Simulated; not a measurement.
Spinel CdAl₂O₄ was calculated with PBEsol-D3(BJ) (PAW).

Run with plane-wave cutoff 520 eV, 8×8×8 k mesh, Fermi–Dirac smearing 0.01 eV, scalar-relativistic PAW data made under PBE.

Response to compression and expansion:

```
V (Å³/atom)  P (GPa)  direct gap at Γ (eV)
-----------  -------  --------------------
9.925           8.61                 3.046
10.131          4.08                 2.941
10.338          0.00                 2.838
10.545         -3.67                 2.735
10.752         -6.98                 2.635
```

A straight line through the gaps at Γ against ln V gives a volume deformation potential dE_g(Γ)/d ln V of -5.1 eV: the gap at Γ widens under compression.

Spin–orbit coupling is not included.

The program is a code for electronic structure.
